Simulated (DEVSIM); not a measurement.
Device: TiN/ZrO2/p-Si capacitor, at 400 K.

Layer 1 from the left is ZrO2, thickness (nm) 7.00. Layer 2 from the left is Si, thickness (nm) 580, Na (cm⁻³) 9.8e17.

Metal gate on the left, work function 4.7 eV. Fixed charge at the semiconductor interface -3.3e11 cm⁻² (in units of +e); interface traps 3.2e12 cm⁻² eV⁻¹, uniform in energy, neutral level at 0.7 of the gap above the valence band.

This is a model device: material constants are rounded textbook-type values typed into the input, and sizes, dopings and lifetimes were drawn at random. Values at 300 K; Nc and Nv go as T^1.5, mobilities as T to minus their exponent, the gap by Varshni's rule with the affinity fixed.

ZrO2: gap (eV) 5.7, affinity (eV) 2.6, permittivity 25. Si: gap (eV) 1.124, affinity (eV) 4.05, permittivity 11.7, Nc (cm⁻³) 2.86e19, Nv (cm⁻³) 3.1e19, Varshni α (eV/K) 0.000473, Varshni β (K) 636.

DEVSIM, 1D Poisson equation in equilibrium, Boltzmann statistics, complete ionisation; no quantum confinement or tunnelling. Metal contacts follow the ideal Schottky-Mott rule: no Fermi-level pinning, no interface dipoles.

### Question
What does the simulation give for the threshold voltage (band bending 2φF)?

### Answer
threshold voltage (band bending 2φF) 0.73 V.
